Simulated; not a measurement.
**What electrons 5.0×10^20 cm⁻³ does to PbSe**

Base system: PbSe in the rock salt structure (space group Fm-3m, No. 225; a = 6.1780 Å).

Now apply this change: 0.0295 electrons added to each cell, a density of 5.0×10^20 cm⁻³, with a uniform compensating background at fixed cell and a 300 K Fermi–Dirac width.

Level of theory: r2SCAN (PAW, no spin-orbit coupling). Settings: 21×21×21 k-points, 0.0259 eV Fermi–Dirac smearing.

The gap between the host's bands hardly moves (0.67 eV against 0.66 eV) and the gap character remains direct at L. The valley order (the lowest conduction-band minima on the path, energy above the VBM, named in the base's zone) stays the same, with the energies going from L along ⟨111⟩ 0.67 eV; a point along ⟨110⟩, about 0.6 Å⁻¹ from Γ 1.46 eV to L along ⟨111⟩ 0.66 eV; a point along ⟨110⟩, about 0.6 Å⁻¹ from Γ 1.46 eV and the Fermi level relative to the doped band's edge (positive inside the band; to 0.05 eV) is +0.40 eV.

Final structure:

```
PbSe
1.0
    0.00000     3.08901     3.08901
    3.08901     0.00000     3.08901
    3.08901     3.08901     0.00000
Se Pb
1 1
Direct
  0.00000   0.00000   0.00000
  0.50000   0.50000   0.50000
```
Cell charge -0.029475.

Cost of the whole job for the changed cell (relaxation, final SCF and bands): about 110 core-seconds (a rough figure).

Carriers are added with a uniform compensating background; total energy and stress of such cells depend on the potential's zero and are not compared; many-body gap narrowing is missing at this level. With Pb present, leaving out spin-orbit coupling can change the band edges. No phonon test of stability was made.
